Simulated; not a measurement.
Results of G0W0@PBEsol (plane waves, hard PAW, contour deformation) for B2O3 (Cmc2₁, No. 36; start mp-717; the high-pressure phase B2O3-II).

The cell is the one relaxed with PBEsol. Conventional cell: a = 7.8260 Å, b = 4.6242 Å, c = 4.1344 Å, α = 90.00°, β = 90.00°, γ = 90.00°.

The quasiparticle gap at Γ at a fixed k mesh 4×4×4:

```
response cutoff           value (eV)
------------------------  ----------
100 eV, 312 empty bands       11.391
150 eV, 573 empty bands       11.616
200 eV, 883 empty bands       11.717
250 eV, 1234 empty bands      11.773
```

### Question
Taking the value to converge with the response cutoff E as E^(−3/2), extrapolate from the last two rows.

### Answer
With y = y∞ + c/w and weights w = 2828 and 3953 for the last two rows, y∞ = (w2 y2 − w1 y1)/(w2 − w1) = (3953 × 11.773 − 2828 × 11.717)/1125 = 11.914 eV, which lies 0.141 beyond the last row. Successive pairs of rows give 11.885, 11.904, 11.914. The limit also hangs on the law assumed, so its last digits aren't firm.

The other settings are not extrapolated, so this is the limit in one setting alone.

The smallest gap on this mesh is indirect: 11.56 eV at the 250 eV response cutoff, from a valence-band top at (0, 0, ½) to the conduction-band bottom at Γ.
